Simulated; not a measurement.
Consider this model of liquid or glassy (it is in mid-quench) Al₂₈O₄₂C. The frame is taken from the quench, at a set temperature of 2175 K (mean kinetic temperature of the ramp that ends there 2393 K), run with the CHGNet potential and a short-range wall. O atoms were pushed apart under 1.9 Å during the dynamics, to hinder bonds among them. The volume is set by the preparation, not predicted. It is a model cell: composition and starting density were chosen by hand, and all elements were melted together. The stretch lasted under a few ps.

```yaml
crystal:
  lattice:
    - [9.17972, 0.00000, 0.00000]
    - [0.00000, 9.17972, 0.00000]
    - [0.00000, 0.00000, 9.17972]
  atoms:
    - { symbol: Al, position: [0.40930, 0.78312, 0.64710] }
    - { symbol: Al, position: [0.61665, 0.85156, 0.43205] }
    - { symbol: Al, position: [0.42446, 0.50098, 0.41442] }
    - { symbol: Al, position: [0.56471, 0.20499, 0.24677] }
    - { symbol: Al, position: [0.07960, 0.70305, 0.71035] }
    - { symbol: Al, position: [0.94193, 0.56988, 0.97402] }
    - { symbol: Al, position: [0.45437, 0.13014, 0.93307] }
    - { symbol: Al, position: [0.32572, 0.16503, 0.47488] }
    - { symbol: Al, position: [0.76696, 0.15430, 0.42251] }
    - { symbol: Al, position: [0.62861, 0.00056, 0.77007] }
    - { symbol: Al, position: [0.33203, 0.76583, 0.33437] }
    - { symbol: Al, position: [0.08082, 0.53865, 0.42138] }
    - { symbol: Al, position: [0.66875, 0.58963, 0.68501] }
    - { symbol: Al, position: [0.26364, 0.45358, 0.70544] }
    - { symbol: Al, position: [0.61691, 0.33151, 0.61373] }
    - { symbol: Al, position: [0.21401, 0.22070, 0.18945] }
    - { symbol: Al, position: [0.85944, 0.81636, 0.57102] }
    - { symbol: Al, position: [0.07033, 0.95846, 0.42809] }
    - { symbol: Al, position: [0.62997, 0.42003, 0.98252] }
    - { symbol: Al, position: [0.18601, 0.31499, 0.95875] }
    - { symbol: Al, position: [0.73250, 0.99340, 0.08694] }
    - { symbol: Al, position: [0.09273, 0.86806, 0.10546] }
    - { symbol: Al, position: [0.36426, 0.53545, 0.12853] }
    - { symbol: Al, position: [0.95494, 0.12879, 0.92080] }
    - { symbol: Al, position: [0.55132, 0.75581, 0.99249] }
    - { symbol: Al, position: [0.84253, 0.68314, 0.22636] }
    - { symbol: Al, position: [0.02177, 0.28660, 0.62424] }
    - { symbol: Al, position: [0.90873, 0.38277, 0.23057] }
    - { symbol: O, position: [0.99988, 0.30027, 0.04471] }
    - { symbol: O, position: [0.22366, 0.39894, 0.12951] }
    - { symbol: O, position: [0.06741, 0.32531, 0.34831] }
    - { symbol: O, position: [0.00409, 0.69262, 0.10742] }
    - { symbol: O, position: [0.52196, 0.95132, 0.97403] }
    - { symbol: O, position: [0.34104, 0.35148, 0.83130] }
    - { symbol: O, position: [0.31569, 0.87551, 0.80103] }
    - { symbol: O, position: [0.16705, 0.10713, 0.52884] }
    - { symbol: O, position: [0.46124, 0.39056, 0.26854] }
    - { symbol: O, position: [0.78025, 0.21857, 0.27620] }
    - { symbol: O, position: [0.92021, 0.55361, 0.31278] }
    - { symbol: O, position: [0.95960, 0.01490, 0.06780] }
    - { symbol: O, position: [0.18874, 0.90557, 0.28545] }
    - { symbol: O, position: [0.02276, 0.73357, 0.49176] }
    - { symbol: O, position: [0.48686, 0.69391, 0.44162] }
    - { symbol: O, position: [0.66171, 0.40513, 0.77586] }
    - { symbol: O, position: [0.60106, 0.21181, 0.07336] }
    - { symbol: O, position: [0.88640, 0.00264, 0.47191] }
    - { symbol: O, position: [0.34392, 0.18309, 0.29012] }
    - { symbol: O, position: [0.25952, 0.12618, 0.00951] }
    - { symbol: O, position: [0.81851, 0.29078, 0.57701] }
    - { symbol: O, position: [0.58590, 0.18676, 0.46129] }
    - { symbol: O, position: [0.25176, 0.58541, 0.35684] }
    - { symbol: O, position: [0.73266, 0.77655, 0.08981] }
    - { symbol: O, position: [0.77023, 0.73625, 0.40520] }
    - { symbol: O, position: [0.51675, 0.16591, 0.73477] }
    - { symbol: O, position: [0.07232, 0.21555, 0.79795] }
    - { symbol: O, position: [0.84585, 0.67178, 0.71648] }
    - { symbol: O, position: [0.09953, 0.44809, 0.60465] }
    - { symbol: O, position: [0.75436, 0.12034, 0.90636] }
    - { symbol: O, position: [0.63324, 0.97932, 0.24775] }
    - { symbol: O, position: [0.28288, 0.64791, 0.64172] }
    - { symbol: O, position: [0.09174, 0.88562, 0.82234] }
    - { symbol: O, position: [0.59481, 0.48392, 0.52970] }
    - { symbol: O, position: [0.43095, 0.92085, 0.50087] }
    - { symbol: O, position: [0.56193, 0.72326, 0.78146] }
    - { symbol: O, position: [0.36648, 0.75052, 0.14252] }
    - { symbol: O, position: [0.49686, 0.55745, 0.97968] }
    - { symbol: O, position: [0.10817, 0.57625, 0.88807] }
    - { symbol: O, position: [0.67931, 0.88985, 0.62306] }
    - { symbol: O, position: [0.33822, 0.33900, 0.53251] }
    - { symbol: O, position: [0.79220, 0.47478, 0.08181] }
    - { symbol: C, position: [0.21094, 0.83738, 0.86631] }
```

Computed with PBE, scalar-relativistic without spin-orbit coupling (plane waves to 420 eV, PAW). Sampling: the zone centre alone; Fermi-Dirac width 0.1 eV; no spin polarisation.

Question: What static pressure (without the ions' kinetic part) does the frame have on this sampling and cutoff?

Answer: 4.81 GPa

Question: Give the forces on the atoms.

Answer: 
```tsv
atom	Fx	Fy	Fz
Al1	1.73	1.12	0.04
Al2	-1.64	1.13	-1.57
Al3	1.31	-1.66	2.99
Al4	-2.09	0.28	5.51
Al5	-0.42	-2.32	0.38
Al6	-0.22	-0.74	-0.50
Al7	-1.41	1.73	0.19
Al8	4.07	-0.67	0.14
Al9	1.36	-4.04	12.11
Al10	0.97	1.92	0.40
Al11	0.23	1.91	-0.34
Al12	-0.85	-1.90	0.12
Al13	0.41	-0.64	0.67
Al14	0.98	1.00	-2.76
Al15	0.32	-7.68	0.26
Al16	-5.20	0.73	-0.55
Al17	-1.83	-0.41	-1.27
Al18	0.73	1.38	1.33
Al19	0.82	-2.02	-1.46
Al20	-0.74	0.30	-3.62
Al21	0.51	0.00	-1.11
Al22	1.25	-0.20	-1.24
Al23	0.00	-0.22	0.46
Al24	-1.31	2.35	0.16
Al25	-1.04	-0.53	0.25
Al26	-3.03	3.81	-1.21
Al27	-2.75	-3.96	-1.48
Al28	0.61	-4.29	-0.71
O29	-0.11	-0.46	0.09
O30	1.69	2.37	-2.17
O31	-0.76	0.13	-0.73
O32	-0.18	1.97	0.77
O33	1.99	0.14	-1.70
O34	-0.90	-0.62	3.22
O35	5.87	1.38	-3.98
O36	-4.46	-2.35	0.67
O37	2.25	3.32	-2.51
O38	2.00	6.60	-11.28
O39	2.15	-4.59	2.48
O40	0.07	-2.86	1.91
O41	-1.35	-0.54	-0.53
O42	2.40	1.47	2.29
O43	-0.68	-0.52	-1.42
O44	0.55	3.10	4.62
O45	-2.48	2.26	-5.13
O46	0.97	-0.89	0.01
O47	4.95	-4.23	2.63
O48	0.62	1.55	0.71
O49	2.02	-1.50	-0.50
O50	-1.52	0.15	-0.31
O51	0.79	0.73	-0.88
O52	-1.16	0.29	-1.25
O53	-1.05	1.69	-0.21
O54	0.43	-2.86	1.89
O55	-0.44	0.49	-0.76
O56	1.86	0.20	-0.12
O57	-0.78	3.24	-0.16
O58	1.80	-3.46	-1.51
O59	-0.76	0.83	2.83
O60	-2.08	-1.56	1.19
O61	-5.30	0.07	-3.58
O62	-0.47	3.83	-0.83
O63	-1.76	1.34	0.11
O64	-1.29	0.23	-0.24
O65	1.49	-2.58	-0.17
O66	-0.08	-0.17	2.23
O67	0.42	-0.87	-3.25
O68	0.97	1.00	-0.98
O69	1.07	4.05	1.70
O70	-0.05	1.14	-0.55
C71	-1.46	0.11	8.22
```
(forces in eV/Å)
